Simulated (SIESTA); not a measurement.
Input and output of a self-consistent single point for AlSb (R3m, 2 atoms in the cell) (SIESTA).

Method: GGA PBE, numerical atomic orbitals DZP, PseudoDojo PBE standard norm-conserving potentials (rewritten from UPF to PSML) run with SIESTA 5.4.2.

```xyz
2
Lattice="0.0000 3.0608 3.0608 3.0608 0.0000 3.0608 3.0608 3.0608 0.0000" Properties=species:S:1:pos:R:3 pbc="T T T"
Al     0.0289     0.0289     0.0289
Sb     1.5304     1.5304     1.5304
```

Reference input (self-consistent single point, DFT, GGA PBE, numerical atomic orbitals DZP, PseudoDojo PBE standard norm-conserving potentials (rewritten from UPF to PSML)): XC.functional = GGA; XC.authors = PBE; potentials = PseudoDojo PBE standard; PAO.BasisSize = DZP; PAO.EnergyShift = 0.01 Ry; MeshCutoff = 300 Ry; kgrid.MonkhorstPack = 7 7 7; OccupationFunction = FD; ElectronicTemperature = 116.05 K; MaxSCFIterations = 150; SCF.Mixer.Method = Pulay; SCF.Mixer.Weight = 0.1. This run's input differs from it in these lines:

```diff
@@ -33,3 +33,3 @@
 OccupationFunction           FD
-ElectronicTemperature        116.05 K
+ElectronicTemperature        5802.26 K
```

Output, abridged:

```
        iscf     Eharris(eV)        E_KS(eV)     FreeEng(eV)     dDmax    Ef(eV) dHmax(eV)
   scf:    1    -2536.536428    -2536.372198    -2536.736484  1.428702 -3.627956  2.480810
   scf:    2    -2536.420113    -2536.396534    -2536.757064  0.008690 -3.637428  2.101454
   scf:    3    -2536.508139    -2536.461740    -2536.803508  0.040625 -3.684943  0.127883
   scf:    4    -2536.458299    -2536.460403    -2536.806179  0.007281 -3.672043  0.083703
   scf:    5    -2536.454236    -2536.457477    -2536.805791  0.005598 -3.662157  0.189048
   scf:    6    -2536.461472    -2536.459561    -2536.806257  0.003305 -3.660509  0.003971
   scf:    7    -2536.459748    -2536.459655    -2536.806257  0.000264 -3.661114  0.005345
   scf:    8    -2536.459623    -2536.459639    -2536.806258  0.000204 -3.660618  0.000485
   scf:    9    -2536.459648    -2536.459644    -2536.806258  0.000007 -3.660635  0.000181
SCF Convergence by DM+H criterion
max |DM_out - DM_in|         :     0.0000072186
max |H_out - H_in|      (eV) :     0.0001814352
SCF cycle converged after 9 iterations

Using DM_out to compute the final energy and forces

siesta: E_KS(eV) =            -2536.4596

siesta: E_KS - E_eggbox =     -2536.4596

siesta: Atomic forces (eV/Ang):
     1   -0.243437   -0.243437   -0.243437
     2    0.243853    0.243853    0.243853
   Tot    0.000415    0.000415    0.000415
   Max    0.243853
   Res    0.243645    sqrt( Sum f_i^2 / 3N )
   Max    0.243853    constrained

Stress tensor Voigt[x,y,z,yz,xz,xy] (kbar):      -31.81      -31.81      -31.81       -8.39       -8.39       -8.39
(Free)E + p*V (eV/cell)    -2535.6676
Target enthalpy (eV/cell)    -2536.8063

siesta: Program's energy decomposition (eV):
siesta: FreeEng =     -2536.806258

   [... lines left out ...]
siesta: Cell volume =         57.349627 Ang**3
siesta:          31.80953358         21.58907502  kBar
   [... lines left out ...]
               5dxz    5dx2-y2
   2 14.406   1.190   0.242   0.466   0.466   0.466   0.448   0.448   0.448
              1.999   1.999   2.004   1.999   2.004   0.050   0.050   0.039

              0.050   0.039

mulliken: Qtot =       18.000

Mulliken Atomic Populations:
Atom #   charge [q] valence [e]  Species
     1    -0.594050    3.594050  Al
     2     0.594050   14.405950  Sb
 Total    -0.000000
```

The run converged in 9 iterations. Against the reference run the free energy falls by 46.3 meV/atom, the pressure goes from 2.82 to 3.18 GPa, the largest force goes from 0.461 to 0.422 eV/Å and the gap on the mesh goes from 1.147 to 1.168 eV.

The starting cell has typed, rounded lattice constants, without a prior relaxation at this level. Its lattice was rescaled by up to half a per cent. One atom was moved a little off its site on purpose. Spin-orbit coupling is off. Values carry the incompleteness of an atom-centred basis. With a pressure of about 3 GPa the cell is away from its equilibrium volume at this level.
